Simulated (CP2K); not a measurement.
Several settings converged on a (111) slab of Pb (cut from a parent of space group no. 225; 4 atoms in the cell)

```
Pb
1.0
    3.48968     0.00000     0.00000
    1.74484     3.02215     0.00000
    0.00000     0.00000    22.54792
Pb
4
Direct
  0.66667   0.66667   0.31045
  0.00000   0.00000   0.43682
  0.33333   0.33333   0.56318
  0.66667   0.66667   0.68955
```

Base method: PBE, GPW, DZVP-MOLOPT-PBE-GTH basis, GTH-PBE potentials (POTENTIAL_UZH) run with CP2K.

Base settings: CUTOFF = 400 Ry; REL_CUTOFF = 40 Ry; SMEAR/METHOD = GAUSSIAN; SIGMA = 0.1 eV; KPOINTS/SCHEME = MONKHORST-PACK 5 5 1; XC_FUNCTIONAL = PBE; Pb/BASIS_SET = DZVP-MOLOPT-PBE-GTH-q4; Pb/POTENTIAL = GTH-PBE-q4; METHOD = GPW; EPS_DEFAULT = 1e-10.

**The vacuum**

The mesh stays at the base's, so the ladder's end is converged at best in this setting alone.

Only quantities that move along the ladder and can be compared are tabulated; forces are left out, as grid noise moves with the cell.

```csv
vacuum between outermost atoms (Å),free energy less the last step's (meV/atom)
3.0,-1.67
4.0,21.52
5.0,10.39
6.0,5.86
7.0,2.65
8.0,1.00
10.0,0.05
12.0,0.00
14.0,0.00
17.0,0.00
20.0,0.00
25.0,0.00
30.0,0.00
```

Smallest vacuum between outermost atoms (Å) that holds the free energy within 2 meV/atom of the last step, with all finer ones: 8.0; the step before is off by 2.6 meV/atom.

**The k-point mesh**

Moved along: GAMMA_CENTERED.

Only quantities that move along the ladder and can be compared are tabulated.

| KPOINTS/SCHEME | free energy less the last step's (meV/atom) | largest difference of a force vector from the last step's (eV/Å) |
|---|---|---|
| MONKHORST-PACK 2 2 1 | -1170.33 | 0.635 |
| MONKHORST-PACK 3 3 1 | 99.05 | 1.043 |
| MONKHORST-PACK 4 4 1 | 98.22 | 0.387 |
| MONKHORST-PACK 5 5 1 | 24.86 | 0.148 |
| MONKHORST-PACK 6 6 1 | 22.55 | 0.194 |
| MONKHORST-PACK 7 7 1 | -1.22 | 0.077 |
| MONKHORST-PACK 8 8 1 | -9.17 | 0.047 |
| MONKHORST-PACK 9 9 1 | -2.47 | 0.126 |
| MONKHORST-PACK 11 11 1 | -4.79 | 0.076 |
| MONKHORST-PACK 13 13 1 | 3.66 | 0.030 |
| MONKHORST-PACK 15 15 1 | -1.84 | 0.019 |
| MONKHORST-PACK 17 17 1 | 2.08 | 0.016 |
| MONKHORST-PACK 20 20 1 | 0.84 | 0.012 |
| MONKHORST-PACK 24 24 1 | 0.42 | 0.010 |
| MONKHORST-PACK 28 28 1 | 0.00 | 0.000 |

Coarsest KPOINTS/SCHEME that holds the forces within 0.005 eV/Å: not settled: the last two steps still differ by 0.010 eV/Å, over half the tolerance, so the ladder does not show it.

State of the free energy at the end of the ladder: still drifting one way, by 0.84 meV/atom over the last two steps, so the last step is no safe reference.

Two neighbours can agree and both be off: MONKHORST-PACK 3 3 1 and MONKHORST-PACK 4 4 1 differ by 0.83 meV/atom in the free energy, yet lie about 98 meV/atom from the last step.

On the base run: the starting cell has typed, rounded lattice constants, without a prior relaxation at this level. The slab is cut from that crystal, and its faces are unrelaxed. Its lattice was rescaled by up to half a per cent. Values carry the incompleteness of an atom-centred basis. Without a gap this mesh is coarse (it stands for a supercell whose shortest in-plane vector is 17 Å).

Left out of this page: 1 run of the series outside the window shown, repeating another row's setting, or not comparable.
